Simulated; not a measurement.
Consider PbTe in the rock salt structure (space group Fm-3m, No. 225; a = 6.4424 Å).

Structures relaxed with PBEsol (PAW; 420 eV plane waves; scalar-relativistic without spin-orbit coupling), earlier PAW set.

Base:

Simulated powder pattern, Cu Kα, λ = 1.54184 Å (kinematic, ideal powder, no thermal factors, no anomalous dispersion; the 8 strongest lines at most, above 2 %, up to 2θ = 90°):

```tsv
2θ (°)	I/Imax (%)	hkl
23.92	11	(111)
27.69	100	(200)
39.57	78	(220)
48.98	28	(222)
57.20	13	(400)
64.71	37	(420)
71.78	28	(422)
85.21	9.1	(440)
```

Perturbation: Cd replaces 50.0 % of the Te, ordered in a cell of 8 atoms (starting symmetry R-3m) and fully relaxed. This cell is hypothetical: as a cation, Cd would normally take the Pb site, not the Te site.

Starting cell:

```yaml
crystal:
  lattice:
    - [-3.13113, 0.00000, -3.13113]
    - [-3.13113, 3.13113, 0.00000]
    - [6.26225, 9.39338, -9.39338]
  atoms:
    - { symbol: Te, position: [0.00000, 0.00000, 0.00000] }
    - { symbol: Te, position: [0.25000, 0.25000, 0.25000] }
    - { symbol: Cd, position: [0.50000, 0.50000, 0.50000] }
    - { symbol: Cd, position: [0.75000, 0.75000, 0.75000] }
    - { symbol: Pb, position: [0.62500, 0.62500, 0.12500] }
    - { symbol: Pb, position: [0.87500, 0.87500, 0.37500] }
    - { symbol: Pb, position: [0.12500, 0.12500, 0.62500] }
    - { symbol: Pb, position: [0.37500, 0.37500, 0.87500] }
```

After the change:

Simulated powder pattern, Cu Kα, λ = 1.54184 Å (kinematic, ideal powder, no thermal factors, no anomalous dispersion; the 8 strongest lines at most, above 2 %, up to 2θ = 90°):

```
2θ (°)  I/Imax (%)       hkl
------  ----------  --------
24.05           11     (104)
28.62          100     (018)
36.83          9.1  (1 0 13)
39.20           49     (110)
42.59           23  (1 0 16)
49.25           23     (208)
64.68           20     (128)
73.38          9.4  (2 1 16)
```

The indices refer to each structure's own conventional cell; one index is shown for lines that coincide. The space group is now R-3m (No. 166).

Each cell is one ordered arrangement of few atoms, which overstates ordering effects compared with a random alloy. Stability against distortions was not tested. All final runs are without spin polarisation.
